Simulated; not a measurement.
Structures of equal composition on the (111)B surface of zinc-blende InP (P plane on top): 2x2 Si adatom at H3; 2x2 Si adatom at T4. The slabs share one bottom face, and each structure is named by its start. These are constructed structures in small cells; real faces may alloy, dewet or reconstruct in larger ones, and not all known structures of the face are among them. Slabs of about 14 Å, Fermi-Dirac smearing of 0.025 eV. Bottom of the slabs: H caps. Relaxed from the named starts with such symmetry as they have, on meshes of like density; energies extrapolated to zero smearing; spin only where a row says so; no spin-orbit coupling, no U. Brackets mark spin-polarised runs, whose order is one that fits the cell. Where a second, spin-polarised start was run, the lower counts.

Method: r2SCAN, at the PBE geometry (plane waves to 500 eV, PAW).

Question: Put the candidates in order of energy per 1x1 cell, lowest first, for r2SCAN, at the PBE geometry.

Answer: 2x2 Si adatom at H3 (0.000 eV [spin, 0.6 μB a cell], no gap on the mesh), 2x2 Si adatom at T4 (0.103 eV (3 P–Si bonds formed) [spin, 1.0 μB a cell], gap 0.42 eV on the mesh)
